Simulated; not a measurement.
The parent structure is SiC (space group P6_3mc, No. 186; a = 3.0781 Å, c = 10.0762 Å).

It is then changed as follows: a hydrostatic pressure of 1.8 GPa.

Levels (PAW, earlier PAW set): PBEsol (420 eV, spin-orbit coupling left out); PBEsol+SOC (420 eV, spin-orbit coupling included).

The geometry is relaxed with PBEsol.

```
Item                                        Result
----------------------------  --------------------
PBEsol valence-band top at Γ  0.00, 0.00, -0.05 eV
PBEsol band gap                            2.12 eV
PBEsol smallest direct gap                 3.25 eV
```

Task: How does going to PBEsol+SOC change the valence-band top at Γ, band gap and smallest direct gap?

Result: The valence-band top at Γ (three highest Kramers pairs, from the VBM) goes from 0.00, 0.00, -0.05 eV to 0.00, -0.01, -0.06 eV; the band gap stays essentially unchanged (2.12 eV against 2.11 eV); the smallest direct gap stays 3.25 eV.

Single points use the geometry relaxed with PBEsol. Differences between runs with and without spin-orbit coupling are approximate. Load acts through the strain it causes; cell and atoms are relaxed under it. No phonon test of stability was made.
